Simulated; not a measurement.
The parent structure is AgI in the zinc blende structure (space group F-43m, No. 216; a = 6.6279 Å).

(Cell as relaxed with PBE.)

Levels (PAW): PBE (420 eV, scalar-relativistic without spin-orbit coupling); PBEsol (420 eV, no spin-orbit coupling).

Each level relaxes its own structure.

| quantity | PBE | PBEsol |
|---|---|---|
| volume per atom | 36.39 Å³ | 33.54 Å³ |
| lattice parameter a | 12.525 bohr | 12.188 bohr |
| band gap | 1.34 eV | 1.20 eV |
| gap character | direct at Γ | direct at Γ |
| electron mass | 0.18 mₑ | 0.15 mₑ |
| hole mass (degenerate bands, along [100]) | 0.22, 0.79, 0.79 mₑ | 0.18, 0.68, 0.68 mₑ |

PBE's volume per atom lies 2.856 Å³ above PBEsol's (8.5 %); PBE's lattice parameter a lies 0.337 bohr above PBEsol's (2.8 %); PBE's band gap lies 0.146 eV above PBEsol's; the two agree on the gap character. Neither level is exact; PBEsol is the comparison here, not a measurement.

With I present, leaving out spin-orbit coupling can change the band edges. Masses are band curvatures over ±0.01 Å⁻¹ around the edge. Whether these cells are dynamically stable was not tested.
